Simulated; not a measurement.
## F on monolayer 1H MoS2, one in a 3x3 cell, started at the site 'top S'

Host crystal: monolayer 1H MoS2, with a band gap (PBE, scalar-relativistic without spin-orbit coupling).

Level of theory: r2SCAN, at the PBE geometry and the start's symmetry (plane waves to 500 eV, PAW).

Model: 28-atom slab, 2x2x1 mesh, Fermi-Dirac 0.01 eV, dipole correction, single point; on the structure that PBE left under its start's symmetry; spin-polarised, ending with about 1.0 μB a cell; orders that need a larger cell were not tried, no spin-orbit, no U, no dispersion correction. The program's check for a lower electronic state was not made. It is one chosen start, not shown to be the lowest state of the adsorbate.

```yaml
adsorption energy against ½ F2(g) at the same level: -0.43 eV
change_of_the_step_from_the_bottom_to_the_top_vacuum_level_against_the_clean_slab: 0.59 eV
height of the binding atom over the mean of the host atoms within 0.3 Å of the top one: 1.808 Å
magnetic_moment_of_the_cell: 1.00 μB
nearest_host_atoms_of_the_binding_atom: S at 1.85 Å, S at 3.65 Å, S at 3.65 Å
```

A negative adsorption energy means that the adsorbate is more stable on the surface than in its reference.
